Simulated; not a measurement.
Start of a relaxation of zinc blende ZnTe, (001) cell, strained to InP -1.0% (held in plane at the lattice of InP strained by -1 %):

```xyz
4
Lattice="4.1726 0.0000 0.0000 0.0000 4.1726 0.0000 0.0000 0.0000 6.3712" Properties=species:S:1:pos:R:3 pbc="T T T"
Zn     0.0000     0.0000     0.0000
Te     2.0863     0.0000     1.5928
Zn     2.0863     2.0863     3.1856
Te     0.0000     2.0863     4.7784
```

The numbers are results of PBE (plane waves to 420 eV, PAW), not measurements. Spin–orbit coupling is left out. Its k-point mesh 8×8×5, Fermi–Dirac width 0.01 eV.

Held fixed: cell quantities a, b, angles; free forces relaxed under 0.01 eV/Å.

What does it relax into, and how much energy is released?

The energy falls by 0.007 eV, and the end has space group I-4m2, which the start had and the run cannot lower.

```xyz
4
Lattice="4.1726 0.0000 0.0000 0.0000 4.1726 0.0000 0.0000 0.0000 6.4679" Properties=species:S:1:pos:R:3 pbc="T T T"
Zn     0.0000     0.0000     0.0000
Te     2.0863     0.0000     1.6170
Zn     2.0863     2.0863     3.2339
Te     0.0000     2.0863     4.8509
```
